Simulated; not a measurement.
**NaCl: point defects**

The parent structure is a 16-atom supercell of NaCl in the rock salt structure (space group Fm-3m, No. 225; a = 5.6077 Å) at its relaxed geometry.

One neutral defect a cell, atoms relaxed at fixed cell.

All numbers come from plane-wave PAW DFT at the r2SCAN level (unnamed code 500 eV), no spin-orbit coupling.

```tsv
change	largest displacement of a host atom from its site in the perfect cell	pressure
perfect supercell	–	0.0 GPa
Cl on a Na site (antisite), symmetric start	0.13 Å	1.1 GPa
Na vacancy	0.06 Å	-0.1 GPa
Cl vacancy, symmetric start	0.01 Å	0.0 GPa
```

NaCl itself is non-magnetic. The defect cells can carry unpaired electrons and were run spin-polarised; other arrangements of their moments were not ruled out. In so small a cell the defect repeats every few ångströms: this is an ordered compound, not a dilute defect. A case with no gap was solved on a k-mesh chosen for an insulator, which is coarse for it. Defects with a symmetric start kept the site's symmetry and may sit on a saddle; the others started slightly shaken.
